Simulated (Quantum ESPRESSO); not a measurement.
Worked example: self-consistent single point of IrW (Pmma, 4 atoms in the cell) in Quantum ESPRESSO.

Computed with RPBE, GBRV 1.5 ultrasoft (PBE) pseudopotentials (plane waves; Quantum ESPRESSO 7.5).

```xyz
4
Lattice="4.4520 0.0000 0.0000 0.0000 2.7600 0.0000 0.0000 0.0000 4.8110" Properties=species:S:1:pos:R:3 pbc="T T T"
Ir     1.1130     1.3800     3.2089
Ir     3.3390     1.3800     1.6021
W      1.1130     0.0000     0.8034
W      3.3390     0.0000     4.0076
```

Reference input (self-consistent single point, DFT, LDA (PZ), plane waves, GBRV 1.5 ultrasoft (LDA) pseudopotentials): ecutwfc = 40 Ry; ecutrho = 320 Ry; occupations = smearing; smearing = marzari-vanderbilt; degauss = 0.0147 Ry; potentials = {Ir: ir_lda_v1.2.uspp.F.UPF, W: w_lda_v1.2.uspp.F.UPF}; K_POINTS = automatic 5 8 5 0 0 0; conv_thr = 1e-11 Ry. This run's input differs from it in these lines:

```diff
@@ -20,2 +20,3 @@
     degauss = 0.0147
+    input_dft = 'rpbe'
 /
@@ -25,4 +26,4 @@
 ATOMIC_SPECIES
-Ir   192.2170  ir_lda_v1.2.uspp.F.UPF
-W    183.8400  w_lda_v1.2.uspp.F.UPF
+Ir   192.2170  ir_pbe_v1.2.uspp.F.UPF
+W    183.8400  w_pbe_v1.2.uspp.F.UPF
 ATOMIC_POSITIONS {crystal}
```

The program printed (abridged):

```
     Self-consistent Calculation

     iteration #  1     ecut=    40.00 Ry     beta= 0.70

     negative rho (up, down):  7.051E-01 0.000E+00

     total energy              =    -679.33119126 Ry
     estimated scf accuracy    <       4.47732924 Ry

     iteration #  2     ecut=    40.00 Ry     beta= 0.70

     negative rho (up, down):  7.597E-01 0.000E+00

     total energy              =    -679.63769802 Ry
     estimated scf accuracy    <      22.82213648 Ry

     iteration #  3     ecut=    40.00 Ry     beta= 0.70

     negative rho (up, down):  7.701E-01 0.000E+00

     total energy              =    -681.96972434 Ry
     estimated scf accuracy    <       0.49227047 Ry

   [... 10 blocks of this kind left out ...]

     iteration # 14     ecut=    40.00 Ry     beta= 0.70

     negative rho (up, down):  7.693E-01 0.000E+00

     total energy              =    -682.10742508 Ry
     estimated scf accuracy    <          1.4E-10 Ry

     iteration # 15     ecut=    40.00 Ry     beta= 0.70

     negative rho (up, down):  7.693E-01 0.000E+00
     End of self-consistent calculation

     the Fermi energy is    23.8317 ev

!    total energy              =    -682.10742508 Ry
     estimated scf accuracy    <          8.8E-12 Ry
     smearing contrib. (-TS)   =       0.00096619 Ry
     internal energy E=F+TS    =    -682.10839127 Ry

     convergence has been achieved in  15 iterations

     negative rho (up, down):  7.693E-01 0.000E+00

     Forces acting on atoms (cartesian axes, Ry/au):

     atom    1 type  1   force =     0.00000000    0.00000000    0.03531648
     atom    2 type  1   force =     0.00000000    0.00000000   -0.03531648
     atom    3 type  2   force =     0.00000000    0.00000000    0.01709525
     atom    4 type  2   force =     0.00000000    0.00000000   -0.01709525

     Total force =     0.055489     Total SCF correction =     0.000007

     negative rho (up, down):  7.693E-01 0.000E+00
          total   stress  (Ry/bohr**3)                   (kbar)     P=       99.52
   0.00061007   0.00000000   0.00000000           89.75        0.00        0.00
   0.00000000   0.00069293   0.00000000            0.00      101.93        0.00
   0.00000000   0.00000000   0.00072651            0.00        0.00      106.87

   JOB DONE.
```

The run converged in 15 iterations. Against the reference run the pressure goes from -9.80 to 9.95 GPa and the largest force moves little (0.907 to 0.908 eV/Å).

The starting cell comes from a database of published, mostly measured structures (it also holds non-ambient and calculated ones), without a prior relaxation at this level. Spin polarisation is off. With a pressure of about 10 GPa the cell is away from its equilibrium volume at this level.

Cost on one core of a shared machine: roughly 2 min.
